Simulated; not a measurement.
## PBE against PBEsol: BeO, Ba on a Be site

Base system: a 24-atom supercell of BeO in the wurtzite structure (space group P6_3mc, No. 186; a = 2.712 Å, c = 4.405 Å) at its relaxed geometry.

(Cell as relaxed with PBE.)

Levels (PAW): PBE (420 eV, scalar-relativistic without spin-orbit coupling); PBEsol (420 eV, no SOC).

Each level relaxes its own structure.

It is then changed as follows: a neutral Ba on a Be site, atoms relaxed at fixed cell, starting from a slightly rattled geometry.

| quantity | PBE | PBEsol |
|---|---|---|
| shift of the gap caused by the change | -1.96 eV | -2.09 eV |
| gap of the supercell with Ba | 5.50 eV | 5.42 eV |
| largest displacement of a host atom from its site in the perfect cell | 0.69 Å | 0.68 Å |
| total moment of the cell | 0.0 μB | 0.0 μB |

PBE's shift of the gap caused by the change lies 0.137 eV above PBEsol's; PBE's gap of the supercell with Ba lies 0.08 eV above PBEsol's; the two agree on the total moment of the cell. Neither level is exact; PBEsol is the comparison here, not a measurement.

In so small a cell the defect repeats every few ångströms: this is an ordered compound, not a dilute defect. The small starting moment on Ba died away, as expected: Ba²⁺ replaces Be²⁺, and all shells stay closed.
